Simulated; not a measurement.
The slab is beta-cristobalite SiO2(111) with single silanols, 2x2 cell, lowest Si atoms H-capped and held; cell 10.3 x 10.3 Å at 60°; in-plane lattice constant set by hand; about 7 Å thick over the host's atoms, 24 atoms held. Method: PBE-D3(BJ) (plane waves to 420 eV, PAW). k mesh 1 x 1 x 1. The slab states were run without spin polarisation. A thicker slab, a larger cell or a denser mesh can move such energies by a tenth of an eV or more. Energies are static: no zero-point or thermal part. Each state was relaxed from one prepared geometry.

End state of this step: the surface fragment of B2H6 exchanges a second ligand with a neighbouring O-H group. Atoms near the product:

```csv
atom,x (Å),y (Å),z (Å)
Si(0),-0.512,-0.777,7.488
Si(4),1.651,3.943,7.493
O(18),-1.664,0.421,7.534
O(19),1.363,2.372,7.158
O(28),0.201,4.699,7.445
O(36),-3.005,2.783,7.508
O(48),0.176,-1.512,8.817
H(49),0.138,1.841,10.236
O(52),2.331,4.142,8.967
H(53),1.814,3.859,9.734
B(a0),1.248,-2.290,9.251
B(a1),2.250,-1.481,10.522
H(a2),1.254,-2.258,10.681
H(a3),2.404,-1.422,9.267
H(a5),-0.295,2.119,9.687
H(a6),1.918,-0.393,10.890
H(a7),3.209,-2.053,10.964
```

Question: What energy does it take to move H2 into the gas, one a cell, with the surface relaxed behind it, and what are its closest contacts before it leaves?

Answer: 0.10 eV. Its closest contacts to the rest of the cell: H(49)...H(53) 2.67 Å, H(a5)...H(53) 2.74 Å, H(49)...H(a6) 2.93 Å.

The cristobalite slab is an idealised model of a hydroxylated silica surface, not a relaxed bulk phase.
